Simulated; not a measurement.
The starting structures come from a database of crystals and need not be the phases stable at ambient conditions.

 Where the default PAW files enter, the runs use the earlier of the program's two default sets.

Consider the following.

```xyz
2
Lattice="4.5707 0.0000 0.0000 0.0000 4.5707 0.0000 2.2854 2.2854 3.2320" Properties=species:S:1:pos:R:3 pbc="T T T"
Mg     0.0000     0.0000     0.0000
Te     2.2854     4.5707     1.6160
```

Space group of this cell: F-43m, zinc blende. The cell is taken as given.

Computed with PBEsol (plane waves, PAW).

The current runs along the normal of the first two printed vectors; no spin-orbit coupling. Scaled by the factor s: all lengths (ions clamped). Meshes 10×10×10 and 8×8 across the current in all rows.

```json
[
 {"s": "0.98", "mean pressure (GPa)": "2.0", "slowest mid-gap decay constant κ (1/Å)": "?"},
 {"s": "1.00", "mean pressure (GPa)": "-0.4", "slowest mid-gap decay constant κ (1/Å)": "0.161"},
 {"s": "1.02", "mean pressure (GPa)": "-2.2", "slowest mid-gap decay constant κ (1/Å)": "0.150"}
]
```

Problem. Take the slope of the slowest mid-gap decay constant κ against ln s from the two given rows, extrapolate to s = 0.98, and say what the run there gives.

Solution. Slope = (0.150 − 0.161) / ln 1.02 = -0.555 1/Å. The line gives 0.161 + (-0.555) × ln 0.98 = 0.172 1/Å. The run gives 0.173 1/Å, which agrees with the line to within rounding.
